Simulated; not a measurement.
Start of a relaxation of zinc blende AlAs, (110) cell, strained to Si (held in plane at the lattice of Si):

```
CELL_PARAMETERS angstrom
      3.86904     0.00000     0.00000
      0.00000     5.46735     0.00000
      0.00000     0.00000     4.18168
ATOMIC_POSITIONS crystal
  Al 0.00000 0.00000 0.00000
  As 0.50000 0.25000 0.00000
  Al 0.50000 0.50000 0.50000
  As 0.00000 0.75000 0.50000
```

All values below come from PBE (plane waves to 420 eV, PAW). Spin–orbit coupling is left out. Its k-point mesh 8×6×8, Fermi–Dirac width 0.01 eV.

Held fixed: cell quantities a, b, angles; free forces relaxed under 0.01 eV/Å.

Question: What does it relax into, and how much energy is released?

Answer: The energy falls by 0.055 eV, and the end has space group Imm2, which the start had and the run cannot lower.

```
CELL_PARAMETERS angstrom
      3.86904     0.00000     0.00000
      0.00000     5.46735     0.00000
      0.00000     0.00000     4.18087
ATOMIC_POSITIONS crystal
  Al 0.00000 0.99319 0.00000
  As 0.50000 0.25681 0.00000
  Al 0.50000 0.49319 0.50000
  As 0.00000 0.75681 0.50000
```
